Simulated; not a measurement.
Pressure series in Be2C

Take Be₂C (space group Fm-3m, No. 225; a = 4.311 Å) as the base.

Cell and atoms are relaxed at each pressure.

Computed with Kohn–Sham DFT with the PBEsol functional, run with PAW and 420 eV plane waves, no spin-orbit coupling.

Notes on the quantities. enthalpy: H = E + PV relative to the base's energy.

```tsv
variant	density	enthalpy	smallest direct gap
base	2.49 g/cm³	–	4.12 eV
pressure −2 GPa	2.47 g/cm³	-0.08 eV/atom	4.10 eV
pressure 0.3 GPa	2.49 g/cm³	+0.01 eV/atom	4.12 eV
pressure 0.7 GPa	2.50 g/cm³	+0.03 eV/atom	4.12 eV
pressure 1.5 GPa	2.51 g/cm³	+0.06 eV/atom	4.13 eV
pressure 3 GPa	2.53 g/cm³	+0.12 eV/atom	4.14 eV
pressure 5 GPa	2.55 g/cm³	+0.21 eV/atom	4.16 eV
pressure 7.5 GPa	2.58 g/cm³	+0.31 eV/atom	4.18 eV
pressure 10 GPa	2.60 g/cm³	+0.41 eV/atom	4.20 eV
```

Load acts through the strain it causes; cell and atoms are relaxed under it. No phonon test of stability was made. Competing high-pressure phases were not computed.
